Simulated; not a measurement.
The structure below was relaxed with r2SCAN+rVV10 (PAW, without spin-orbit coupling).

Space group Cmcm (No. 63); a = 3.5198 Å, b = 12.1370 Å, c = 4.0114 Å, α = β = γ = 90.00°

| atom | site | symmetry | x | y | z |
|---|---|---|---|---|---|
| Sn | 4c | m2m | 0.0000 | 0.1542 | 0.2500 |
| O | 4c | m2m | 0.0000 | 0.2392 | 0.7500 |

Question: Write out a cell with all atoms.

Answer: 
```xyz
8
Lattice="3.5198 0.0000 0.0000 0.0000 12.1370 0.0000 0.0000 0.0000 4.0114" Properties=species:S:1:pos:R:3 pbc="T T T"
Sn     1.7599     7.9395     1.0028
O      0.0000     9.2343     1.0028
O      1.7599     8.9713     3.0085
Sn     0.0000    10.2661     3.0085
Sn     0.0000     1.8710     1.0028
O      1.7599     3.1658     1.0028
O      0.0000     2.9027     3.0085
Sn     1.7599     4.1975     3.0085
```
This is the conventional cell.

Stability against distortions was not tested. The cell was made from SnO in the litharge type structure (space group P4/nmm, No. 129; layered, stacked along the Cartesian z axis) by this change: the layers are restacked (one layer a cell, next layer shifted by [1/2, 0], start Cmcm; a/√3 is a third of the long diagonal of a hexagonal layer's cell, and shifts in brackets are in units of the in-plane vectors) and relaxed.
